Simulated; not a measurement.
Unnamed-code run on a (111) slab of PtAl2 (cut from a parent of space group no. 225; 9 atoms in the cell): self-consistent single point.

Level of theory: PBE (plane waves, PAW; the unnamed code).

```
Al2Pt
1.0
    4.19154     0.00000     0.00000
    2.09577     3.62998     0.00000
    0.00000     0.00000    22.55599
Al Pt
6 3
Direct
  0.66667   0.66667   0.31034
  0.33333   0.33333   0.38620
  0.00000   0.00000   0.46207
  0.66667   0.66667   0.53793
  0.33333   0.33333   0.61380
  0.00000   0.00000   0.68966
  0.00000   0.00000   0.34827
  0.33333   0.33333   0.50000
  0.66667   0.66667   0.65173
```

Reference input (self-consistent single point, DFT, PBE, plane waves, default PAW files): basis.ecutwfc = 30.9 Ry; kpoints.mp_grid.grid = 8 8 1; hamiltonian.xc = pbe; hamiltonian.pseudopotentials = {kind: paw} (the program's default PAW files); scf.occupations.method = gaussian; scf.occupations.width = 0.0073 Ry. This run's input differs from it in these lines:

Unnamed-code input:
```diff
@@ -17,3 +17,3 @@
 basis:
-  ecutwfc: 30.9 Ry
+  ecutwfc: 15.4 Ry
 kpoints:
```

The program printed (abridged):

```
SCF iter   1: F=—  HF=-40777.931947 eV  |F-HF|=—  |Δ(HF+E_count)|=         —  Δρ=4.82e-2  dr2=5.37e0  ethr=1.77e-3  ⟨swp⟩=9.9  Hψ=2197  notcnv=0
all-band conjugate gradients solve this SCF's bands
preconditioner: auto → LDOS
SCF iter   2: F=—  HF=-40777.136542 eV  |F-HF|=—  |Δ(HF+E_count)|=   7.95e-1  Δρ=2.97e-2  dr2=3.11e0  ethr=1.77e-3  ⟨swp⟩=3.6  Hψ=1119  notcnv=0  defer=29
   [... lines left out ...]
SCF iter   6: F=—  HF=-40776.355219 eV  |F-HF|=—  |Δ(HF+E_count)|=   1.12e-4  Δρ=6.97e-5  dr2=5.46e-5  ethr=1.08e-6  ⟨swp⟩=1.9  Hψ=466  notcnv=0  defer=27
SCF iter   7: F=—  HF=-40776.355790 eV  |F-HF|=—  |Δ(HF+E_count)|=   5.71e-4  Δρ=2.42e-5  dr2=3.29e-6  ethr=7.59e-8  ⟨swp⟩=2.0  Hψ=686  notcnv=0  defer=27
SCF iter   8: F=—  HF=-40776.355792 eV  |F-HF|=—  |Δ(HF+E_count)|=   1.95e-6  Δρ=1.20e-5  dr2=1.56e-6  ethr=4.56e-9  ⟨swp⟩=3.5  Hψ=1013  notcnv=0  defer=27
SCF iter   9: F=-40776.355792 eV  HF=-40776.355792 eV  |F-HF|=2.45e-7  |Δ(HF+E_count)|=   1.81e-8  Δρ=4.25e-6  dr2=6.14e-8  ethr=1.39e-10  ⟨swp⟩=15.0  Hψ=2465  notcnv=0
SCF 1 converged in 9 iterations: F = -40776.355792 eV  dr2 = 6.14e-8
Free energy (F): -40776.355792 eV
Internal energy: -40776.324041 eV  (E = F + TS)
E sigma→0 (E₀):  -40776.339916 eV
Entropy (-TS):   -0.031751 eV (-3.528 meV/atom)
Fermi energy:    3.084375 eV
--- Forces (eV/Å), atoms counted from 1 ---
  atom   1  Al     0.00000000     0.00000000     0.58819495
  atom   2  Al    -0.00000000    -0.00000000    -0.22779352
  atom   3  Al     0.00000000     0.00000000    -0.06086523
  atom   4  Al    -0.00000000    -0.00000000     0.06086523
  atom   5  Al     0.00000000     0.00000000     0.22779352
  atom   6  Al    -0.00000000    -0.00000000    -0.58819495
  atom   7  Pt    -0.00000000    -0.00000000    -0.27326281
  atom   8  Pt    -0.00000000     0.00000000     0.00000000
  atom   9  Pt     0.00000000     0.00000000     0.27326281
--- Stress (GPa, compression-positive) ---
       -0.718957      -0.000000       0.000000
        0.000000      -0.718957      -0.000000
        0.000000      -0.000000      -0.963839
  P = ⅓ Tr σ = -0.8006 GPa (-8.006 kbar)
  The stress holds the Pulay correction. Without it, at fixed plane waves, as pw.x and ABINIT print it: P = -53.9813 GPa
```

The run converged in 9 iterations. Against the reference run the free energy goes up by 2.59 eV/atom and the largest force goes from 0.613 to 0.588 eV/Å.

The starting cell has typed, rounded lattice constants, without a prior relaxation at this level. The slab is cut from that crystal, and its faces are unrelaxed. Its lattice was rescaled by up to half a per cent. Spin-orbit coupling is off. Spin polarisation is off. The cutoff lies below the one recommended for these files.
